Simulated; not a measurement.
A bare Ta wire along the cube axis [001] of bcc, 15 atoms a period, stretched and compressed along its axis from its relaxed period of 3.153 Å, atoms relaxed at each length.

Level of theory: PBE (plane waves to 420 eV, PAW). Mesh 1×1×14. No spin polarisation, so a magnetic state wasn't tested. Isolated but for its periodic images, in a cell of 16 × 18 Å across the axis. An idealised model, cut from the bulk lattice. It keeps the symmetry and period of its start, so it need not be a minimum against all distortions. Values not marked SOC lack spin–orbit coupling. Buckling under compression is shut out by symmetry and the short period. Energies are free energies at a Fermi–Dirac width of 0.05 eV, from the unstrained cell.

```json
[
 {"strain (%)": "-3.0", "energy (meV a period)": "+69", "axial force (nN)": "-1.90"},
 {"strain (%)": "-1.5", "energy (meV a period)": "+22", "axial force (nN)": "-1.32"},
 {"strain (%)": "0.0", "energy (meV a period)": "0", "axial force (nN)": "0.00"},
 {"strain (%)": "+1.5", "energy (meV a period)": "(withheld)", "axial force (nN)": "(withheld)"},
 {"strain (%)": "+3.0", "energy (meV a period)": "(withheld)", "axial force (nN)": "(withheld)"},
 {"strain (%)": "+6.0", "energy (meV a period)": "+415", "axial force (nN)": "+7.24"}
]
```

Some entries are withheld; supply them.


- +3.0, energy (meV a period): +94
- +3.0, axial force (nN): +3.56
- +1.5, energy (meV a period): +20
- +1.5, axial force (nN): +1.44
